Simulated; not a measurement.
Base system: PbSe in the rock salt structure (space group Fm-3m, No. 225; a = 6.1016 Å).

Perturbation: the cell is scaled by 1.0163 in all directions, atoms relaxed at fixed cell.

Levels (PAW): PBEsol (420 eV, no spin-orbit coupling); HSE06+SOC (420 eV, noncollinear with spin-orbit coupling).

The geometry is relaxed with PBEsol.

| Property | Result |
|---|---|
| PBEsol band gap | 0.32 eV |

Question: Predict the band gap from HSE06+SOC.

Answer: The band gap decreases by 0.06 eV to 0.26 eV.

Single points use the geometry relaxed with PBEsol. HSE06 was sampled on its mesh, a few special points and the semilocal edge points, so its gap is an upper bound. The spin-orbit shifts are approximate. With Pb present, leaving out spin-orbit coupling can change the band edges. The cells carry an imposed strain or load. No phonon test of stability was made. The zero or small gap of PbSe can change with the level of theory.
